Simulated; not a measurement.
A structure of GaS (GaSe-type monolayer start, 48-atom cell) (held in this type by symmetry, stable or not) off equilibrium:

```
CELL_PARAMETERS angstrom
     10.89000     6.28734     0.00000
    -10.89000     6.28734     0.00000
      0.00000     0.00000    20.00000
ATOMIC_POSITIONS crystal
  Ga 0.16667 0.66667 0.56150
  Ga 0.33333 0.00000 0.56150
  Ga 0.16667 0.16667 0.56150
  Ga 0.33333 0.50000 0.56150
  Ga 0.50000 0.83333 0.56150
  Ga 0.50000 0.33333 0.56150
  Ga 0.66667 0.66667 0.56150
  Ga 0.83333 0.00000 0.56150
  Ga 0.66667 0.16667 0.56150
  Ga 0.83333 0.50000 0.56150
  Ga 0.00000 0.83333 0.56150
  Ga 0.00000 0.33333 0.56150
  Ga 0.16667 0.66667 0.43850
  Ga 0.33333 0.00000 0.43850
  Ga 0.16667 0.16667 0.43850
  Ga 0.33333 0.50000 0.43850
  Ga 0.50000 0.83333 0.43850
  Ga 0.50000 0.33333 0.43850
  Ga 0.66667 0.66667 0.43850
  Ga 0.83333 0.00000 0.43850
  Ga 0.66667 0.16667 0.43850
  Ga 0.83333 0.50000 0.43850
  Ga 0.00000 0.83333 0.43850
  Ga 0.00000 0.33333 0.43850
  S  0.16667 0.50000 0.61600
  S  0.33333 0.83333 0.61600
  S  0.16667 0.00000 0.61600
  S  0.33333 0.33333 0.61600
  S  0.50000 0.66667 0.61600
  S  0.50000 0.16667 0.61600
  S  0.66667 0.50000 0.61600
  S  0.83333 0.83333 0.61600
  S  0.66667 0.00000 0.61600
  S  0.83333 0.33333 0.61600
  S  0.00000 0.66667 0.61600
  S  0.00000 0.16667 0.61600
  S  0.16667 0.50000 0.38400
  S  0.33333 0.83333 0.38400
  S  0.16667 0.00000 0.38400
  S  0.33333 0.33333 0.38400
  S  0.50000 0.66667 0.38400
  S  0.50000 0.16667 0.38400
  S  0.66667 0.50000 0.38400
  S  0.83333 0.83333 0.38400
  S  0.66667 0.00000 0.38400
  S  0.83333 0.33333 0.38400
  S  0.00000 0.66667 0.38400
  S  0.00000 0.16667 0.38400
```

Method: PBE (plane waves to 420 eV, PAW). Scalar-relativistic, without spin–orbit coupling. Its k-point mesh 2×2×1, Fermi–Dirac width 0.01 eV.

Question: What forces act on the atoms (eV/Å, in the order given)?

Answer: 
```tsv
atom	Fx	Fy	Fz
Ga1	0.000	0.000	0.127
Ga2	0.000	0.000	0.127
Ga3	0.000	0.000	0.127
Ga4	0.000	0.000	0.127
Ga5	0.000	0.000	0.127
Ga6	0.000	0.000	0.127
Ga7	0.000	0.000	0.127
Ga8	0.000	0.000	0.127
Ga9	0.000	0.000	0.127
Ga10	0.000	0.000	0.127
Ga11	0.000	0.000	0.127
Ga12	0.000	0.000	0.127
Ga13	0.000	0.000	-0.127
Ga14	0.000	0.000	-0.127
Ga15	0.000	0.000	-0.127
Ga16	0.000	0.000	-0.127
Ga17	0.000	0.000	-0.127
Ga18	0.000	0.000	-0.127
Ga19	0.000	0.000	-0.127
Ga20	0.000	0.000	-0.127
Ga21	0.000	0.000	-0.127
Ga22	0.000	0.000	-0.127
Ga23	0.000	0.000	-0.127
Ga24	0.000	0.000	-0.127
S25	0.000	0.000	-0.057
S26	0.000	0.000	-0.057
S27	0.000	0.000	-0.057
S28	0.000	0.000	-0.057
S29	0.000	0.000	-0.057
S30	0.000	0.000	-0.057
S31	0.000	0.000	-0.057
S32	0.000	0.000	-0.057
S33	0.000	0.000	-0.057
S34	0.000	0.000	-0.057
S35	0.000	0.000	-0.057
S36	0.000	0.000	-0.057
S37	0.000	0.000	0.057
S38	0.000	0.000	0.057
S39	0.000	0.000	0.057
S40	0.000	0.000	0.057
S41	0.000	0.000	0.057
S42	0.000	0.000	0.057
S43	0.000	0.000	0.057
S44	0.000	0.000	0.057
S45	0.000	0.000	0.057
S46	0.000	0.000	0.057
S47	0.000	0.000	0.057
S48	0.000	0.000	0.057
```
